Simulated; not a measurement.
MgS (F-43m, No. 216; start mp-13032; metastable phase) was calculated with PBE0 form with 35 % exact exchange (plane waves, PAW).

Run with plane-wave cutoff 460 eV, 8×8×8 k mesh, Fermi–Dirac smearing 0.01 eV, scalar-relativistic PAW data made under PBE.

The cell is the one relaxed with PBEsol. Conventional cell: a = 5.6518 Å, b = 5.6518 Å, c = 5.6518 Å, α = 90.00°, β = 90.00°, γ = 90.00°.

```yaml
crystal:
  lattice:
    - [0.00000, 2.82589, 2.82589]
    - [2.82589, 0.00000, 2.82589]
    - [2.82589, 2.82589, 0.00000]
  atoms:
    - { symbol: Mg, position: [0.00000, 0.00000, 0.00000] }
    - { symbol: S, position: [0.25000, 0.25000, 0.25000] }
```

### Question
List the 5 lowest band energies at Γ above −25 eV (eV, relative to the valence band maximum), grouping those that round alike.

### Answer
At Γ: -12.97, 0.00 (×3), 5.95.

A start named mp-… is a Materials Project structure, which can be a computed phase never made.
